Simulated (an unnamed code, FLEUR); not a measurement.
An unnamed-code input for a self-consistent single point of TiN₂ (I4/mcm, 6 atoms in the cell) (DFT, LDA (PW92), plane waves, PAW files made with PBE):

Unnamed-code input:
```yaml
# TiN2
crystal:
  lattice:
    - [-2.174055, 2.174055, 2.661905]
    - [2.174055, -2.174055, 2.661905]
    - [2.174055, 2.174055, -2.661905]
  atoms:
    - { symbol: Ti, position_ang: [0.000000, 0.000000, 1.330952] }
    - { symbol: Ti, position_ang: [0.000000, 0.000000, 3.992857] }
    - { symbol: N, position_ang: [1.684806, 0.489249, 0.000000] }
    - { symbol: N, position_ang: [0.489249, 1.684806, 2.661905] }
    - { symbol: N, position_ang: [1.684806, -0.489249, 2.661905] }
    - { symbol: N, position_ang: [0.489249, 2.663304, -0.000000] }
kpoints:
  mp_grid: { grid: [9, 9, 9] }
hamiltonian:
  xc: lda
  pseudopotentials: { paw: { folder: ./paw }, kind: paw }
scf:
  occupations: { method: fermi_dirac, width: 0.1 }
output:
  forces: true
  eigenvalues: true
  stress: true
```

Q: Give the FLEUR input for the same structure, mesh, smearing and functional.

A: One input that does it (others would too):

Input of the input generator:

```
TiN2 crystal
&input film=f /
-2.1740550000 2.1740550000 2.6619050000
2.1740550000 -2.1740550000 2.6619050000
2.1740550000 2.1740550000 -2.6619050000
1.8897261246
1.0 1.0 1.0

6
22 0.2500000000 0.2500000000 -0.0000000000
22 0.7500000000 0.7500000000 0.0000000000
7 0.1125200000 0.3874800000 0.5000000000
7 0.8874800000 0.6125200000 0.5000000000
7 0.3874800000 0.8874800000 0.2749600000
7 0.6125200000 0.1125200000 0.7250400000

&comp jspins=1 /
&exco xctyp='pz' /
&kpt div1=9 div2=9 div3=9 /
&end /
```

```xml
<?xml version="1.0" encoding="UTF-8" standalone="no"?>
<fleurInput fleurInputVersion="0.39">
   <comment>
      TiN2 crystal                                                                                        
   </comment>
   <calculationSetup>
      <cutoffs Kmax="4.8" Gmax="14.4" GmaxXC="14.4" numbands="0"/>
      <scfLoop itmax="80" minDistance="0.00001" maxIterBroyd="99" imix="Anderson" alpha="0.05" precondParam="0.0" spinf="2.0"/>
      <coreElectrons ctail="T" frcor="F" kcrel="0" coretail_lmax="0"/>
      <xcFunctional name="pz" relativisticCorrections="F"/>
      <magnetism jspins="1"/>
      <soc l_soc="F" theta="0.0" phi="0.0" spav="F"/>
      <expertModes spex="0" secvar="F"/>
      <geometryOptimization l_f="T" forcealpha="1.0" forcemix="BFGS" epsdisp="0.00001" epsforce="0.00001"/>
      <ldaU l_linMix="F" mixParam="0.05" spinf="1.0"/>
   </calculationSetup>
   <cell>
      <bzIntegration valenceElectrons="44.0" mode="hist" fermiSmearingEnergy="0.00367493">
         <kPointListSelection listName="default-1"/>
         <!-- k-points included here -->
         <xi:include xmlns:xi="http://www.w3.org/2001/XInclude" href="kpts.xml"> </xi:include>
      </bzIntegration>
      <!-- symmetry operations included here -->
      <xi:include xmlns:xi="http://www.w3.org/2001/XInclude" href="sym.xml"> </xi:include>
      <bulkLattice scale="1.0">
         <bravaisMatrix>
            <row-1>   -4.1083685298172528     4.1083685298172528     5.0302714197033627</row-1>
            <row-2>    4.1083685298172528    -4.1083685298172528     5.0302714197033627</row-2>
            <row-3>    4.1083685298172528     4.1083685298172528    -5.0302714197033627</row-3>
         </bravaisMatrix>
      </bulkLattice>
   </cell>
   <atomSpecies>
      <species name="Titanium (Ti)" element="Ti" atomicNumber="22">
         <mtSphere radius="2.30" gridPoints="811" logIncrement="0.015"/>
         <atomicCutoffs lmax="10" lnonsphr="8"/>
         <electronConfig flipSpins="F">
            <coreConfig>(1s1/2) (2s1/2) (2p1/2) (2p3/2)</coreConfig>
            <valenceConfig>(3s1/2) (3p1/2) (3p3/2) (4s1/2) (3d3/2) (3d5/2)</valenceConfig>
            <stateOccupation state="(3d3/2)" spinUp="0.4" spinDown="0.4"/>
            <stateOccupation state="(3d5/2)" spinUp="0.6" spinDown="0.6"/>
         </electronConfig>
         <energyParameters s="4" p="4" d="3" f="4"/>
         <lo type="SCLO" l="0" n="3" eDeriv="0"/>
         <lo type="SCLO" l="1" n="3" eDeriv="0"/>
      </species>
      <species name="Nitrogen (N)" element="N" atomicNumber="7">
         <mtSphere radius="1.19" gridPoints="421" logIncrement="0.024"/>
         <atomicCutoffs lmax="6" lnonsphr="4"/>
         <electronConfig flipSpins="F">
            <coreConfig>(1s1/2)</coreConfig>
            <valenceConfig>(2s1/2) (2p1/2) (2p3/2)</valenceConfig>
            <stateOccupation state="(2p1/2)" spinUp="0.5" spinDown="0.5"/>
            <stateOccupation state="(2p3/2)" spinUp="1.0" spinDown="1.0"/>
         </electronConfig>
         <energyParameters s="2" p="2" d="3" f="4"/>
      </species>
   </atomSpecies>
   <atomGroups>
      <atomGroup species="Titanium (Ti)">
         <relPos label="                   1">1.000/4.000 1.000/4.000 .0000000000</relPos>
         <relPos label="                   2">-1.000/4.000 -1.000/4.000 .0000000000</relPos>
         <force calculate="T" relaxXYZ="TTT"/>
      </atomGroup>
      <atomGroup species="Nitrogen (N)">
         <relPos label="                   3">.1125200000 .3874800000 1.000/2.000</relPos>
         <relPos label="                   4">-.1125200000 -.3874800000 1.000/2.000</relPos>
         <relPos label="                   5">.3874800000 -.1125200000 .2749600000</relPos>
         <relPos label="                   6">-.3874800000 .1125200000 -.2749600000</relPos>
         <force calculate="T" relaxXYZ="TTT"/>
      </atomGroup>
   </atomGroups>
   <output dos="F" band="F" slice="F">
      <checks vchk="F" cdinf="F"/>
      <bandDOS minEnergy="-.5*Htr" maxEnergy="0.5*Htr" sigma="0.015" storeEVData="T"/>
      <vacuumDOS vacdos="F" integ="F" star="F" nstars="0" locx1="0.0" locy1="0.0" locx2="0.0" locy2="0.0" nstm="0" tworkf="0.0"/>
      <unfoldingBand unfoldBand="F" supercellX="1" supercellY="1" supercellZ="1"/>
      <plotting iplot="0" polar="F">
         <plot TwoD="T" vec1="  1.0  0.0  0.0" vec2="  0.0  1.0  0.0" vec3="  0.0  0.0  1.0" zero="  0.0  0.0  0.0" file="plot"/>
      </plotting>
      <chargeDensitySlicing numkpt="0" minEigenval="0.0" maxEigenval="0.0" nnne="0" pallst="F"/>
      <specialOutput eonly="F"/>
      <magneticCircularDichroism mcd="F" energyLo="-10.0" energyUp="0.0"/>
   </output>
  <!-- We include the file relax.xml here to enable relaxations (see documentation) -->
  <xi:include xmlns:xi="http://www.w3.org/2001/XInclude" href="relax.xml"> <xi:fallback/> </xi:include>
</fleurInput>
```

Basis, cutoffs, solver keys and any potentials are the target program's own. This input uses DFT, LDA (Perdew-Zunger), all-electron FLAPW (FLEUR), scalar-relativistic valence. LDA parametrisations can differ slightly between programs.

The starting cell comes from a database of computed structures (which also holds hypothetical and non-ambient phases and stackings), without a prior relaxation at this level.
